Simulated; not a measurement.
The parent structure is HfC in the rock salt structure (space group Fm-3m, No. 225; relaxed with 0.1 eV smearing).

```xyz
2
Lattice="0.0000 2.3257 2.3257 2.3257 0.0000 2.3257 2.3257 2.3257 0.0000" Properties=species:S:1:pos:R:3 pbc="T T T"
C      0.0000     0.0000     0.0000
Hf     2.3257     2.3257     2.3257
```

Cartesian axes are those of the cell as printed.

Method: PBE, PAW, 420 eV (no spin-orbit coupling).

The change: tensor shear ε_xy = +3.17 % (engineering shear γ = 0.0634); the atoms relax in the strained cell.

Stress of the strained cell less that of the base (GPa, compression positive):
```
    0.4   -10.8     0.0
  -10.8     0.4     0.0
    0.0     0.0    -0.1
```

Which secant stiffness values (nonlinear terms included at this strain) does this give?

With tension counted positive, σ/γ with γ = 2ε = 0.0634: C66 ≈ 170 GPa.

As a check, the harmonic strain energy ½ V₀ σ:ε is 27 meV/atom; the computed energy rise is 27 meV/atom.

No symmetry-breaking start was tried, so stability is untested.
